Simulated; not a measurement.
Terminations of the (111) surface of fcc Ir, measured from the surface 'clean 1x1'. Atoms come from or go to: Au: fcc Au, C: graphite, Cu: fcc Cu, In: tetragonal indium, Ir: fcc Ir, Mo: bcc Mo, Ni: fcc Ni, ferromagnetic, Os: hcp Os, Pd: fcc Pd, Pt: fcc Pt, Ru: hcp Ru, Ti: hcp Ti. ΔE is the energy of forming the row's surface from that one (negative: more stable at these reservoirs); the vacuum level's shift is aligned on the shared bottom. No zero-point or thermal terms. These are constructed structures in small cells; real faces may alloy, dewet or reconstruct in larger ones, and not all known structures of the face are among them. Slabs of about 11 Å, Fermi-Dirac smearing of 0.1 eV. Bottom of the slabs: a bare face, its two planes held. Relaxed from the named starts with such symmetry as they have, on meshes of like density; energies extrapolated to zero smearing; spin only where a row says so; no spin-orbit coupling, no U. Brackets mark spin-polarised runs, whose order is one that fits the cell. A dash marks a value that is undefined for that row (no clear gap, or no work function of a gapped slab) or was not read reliably on its mesh.

Computed with PBE (plane waves to 420 eV, PAW).

| surface | atoms added per 1x1 | ΔE per 1x1 (eV) | shift of the vacuum level (eV) | work function (eV) |
|---|---|---|---|---|
| (√3x√3)R30° surface alloy, Pt on one Ir site of the top plane | -0.333 Ir, +0.333 Pt | ___ | 0.01 | 5.51 |
| a layer of In in place of the third plane | +1 In, -1 Ir | ___ | 0.20 | 5.67 |
| a pseudomorphic layer of Pd in the host's stacking | +1 Pd | -0.32 | -0.49 | 5.00 |
| a layer of Cu in place of the second plane | +1 Cu, -1 Ir | 0.14 | 0.20 | 5.70 |
| a pseudomorphic layer of Ti in the other hollow | +1 Ti | -0.48 | -1.01 | 4.49 |
| (√3x√3)R30° surface alloy, Au on one Ir site of the top plane | +0.333 Au, -0.333 Ir | -0.03 | -0.02 | 5.48 |
| a layer of Ru in place of the third plane | -1 Ir, +1 Ru | -0.04 | -0.04 | 5.48 |
| a pseudomorphic layer of Os in the other hollow | +1 Os | ___ | 0.02 | 5.52 |
| a pseudomorphic layer of Ni in the host's stacking [spin, 0.6 μB a cell] | +1 Ni | 0.03 | -0.67 | 4.82 |
| a layer of Mo in place of the third plane | -1 Ir, +1 Mo | ___ | 0.14 | 5.65 |
| p(2x2), one Ir site of the top plane empty | -0.25 Ir | ___ | -0.34 | 5.15 |
| (√3x√3)R30° layer of C, one a cell, on the site that continues the host's stacking | +0.333 C | 0.30 | 0.45 | 5.94 |

Complete the blanks.


- (√3x√3)R30° surface alloy, Pt on one Ir site of the top plane, ΔE per 1x1 (eV): -0.12
- a layer of In in place of the third plane, ΔE per 1x1 (eV): 1.22
- a pseudomorphic layer of Os in the other hollow, ΔE per 1x1 (eV): 0.40
- a layer of Mo in place of the third plane, ΔE per 1x1 (eV): -0.29
- p(2x2), one Ir site of the top plane empty, ΔE per 1x1 (eV): 0.43
